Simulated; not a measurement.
## PBE against r2SCAN: ZrN

The parent structure is ZrN in the rock salt structure (space group Fm-3m, No. 225; a = 4.595 Å).

(Cell as relaxed with PBE.)

Levels (PAW): PBE (420 eV, without spin-orbit coupling); r2SCAN (500 eV, no SOC).

Each level relaxes its own structure.

```json
[
 {"quantity": "volume per atom", "PBE": "12.13 Å³", "r2SCAN": "12.06 Å³"},
 {"quantity": "lattice parameter a", "PBE": "4.595 Å", "r2SCAN": "4.586 Å"},
 {"quantity": "band gap", "PBE": "zero", "r2SCAN": "zero"}
]
```

PBE's volume per atom lies 0.07 Å³ above r2SCAN's (0.6 %); PBE's lattice parameter a lies 0.009 Å above r2SCAN's (0.2 %); the two agree on the band gap. Neither level is exact; r2SCAN is the comparison here, not a measurement.

Whether these cells are dynamically stable was not tested. The final runs are not spin-polarised. An odd electron count without spin: ZrN.
